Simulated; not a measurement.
## Pressure series in CdTe

Start from CdTe (space group P3_121, No. 152; a = 4.5238 Å, c = 10.2615 Å; a cell from a computed database, its experimental status unchecked).

Cell and atoms are relaxed at each pressure.

Level of theory: DFT with PBEsol, PAW potentials and a 420 eV plane-wave cutoff, scalar-relativistic without spin-orbit coupling.

Computed cases, in order: 0 GPa (base); pressure 3 GPa; pressure 5 GPa; pressure 7.5 GPa.

### Question
Between which two neighbouring cases does the space group change?

### Answer
Between 0 GPa (base) (P3_121 (No. 152)) and pressure 3 GPa (R-3m (No. 166)). The whole series: 0 GPa (base): P3_121 (No. 152); pressure 3 GPa: R-3m (No. 166); pressure 5 GPa: R-3m (No. 166); pressure 7.5 GPa: R-3m (No. 166).

The R-3m cells are in essence the rocksalt structure, which is cubic when ideal. Their slight rhombohedral strain, and with it the R-3m label, likely comes from the k-mesh, which lacks cubic symmetry and is coarse for gapless cases. Load acts through the strain it causes; cell and atoms are relaxed under it. Stability against distortions was not tested. Competing high-pressure phases were not computed. The final runs are not spin-polarised. Along this pressure series the structure jumps between pressure 1.5 GPa and pressure 3 GPa; cells beyond that are another form of it. This is not the structure that CdTe has at room temperature and ambient pressure.
